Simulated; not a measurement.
## TiC, response to strain

Take TiC in the rock salt structure (space group Fm-3m, No. 225; a = 4.333 Å; relaxed with 0.1 eV smearing) as the base. Axes: x, y, z lie along the cube axes.

Strains are applied to the cell and any free atomic positions relax; under biaxial strain the out-of-plane vector relaxes too.

Calculations: unnamed code, PBE, PAW, cutoff 420 eV, without spin-orbit coupling, earlier PAW set.

Candidates:
(a) isotropic strain +3.02 %
(b) uniaxial strain ε_xx = −0.67 %
(c) biaxial strain +4.98 %, plane normal [001], relaxed out of plane
(d) isotropic strain −1.19 %

Notes on the quantities. energy relative to the base: free energy F.

Q: Order them by energy relative to the base, lowest first.

A: (b) uniaxial strain ε_xx = −0.67 % (+0.7 meV/atom), (d) isotropic strain −1.19 % (+10 meV/atom), (a) isotropic strain +3.02 % (+60 meV/atom), (c) biaxial strain +4.98 %, plane normal [001], relaxed out of plane (+76 meV/atom)

Whether these cells are dynamically stable was not tested. The final runs are not spin-polarised.
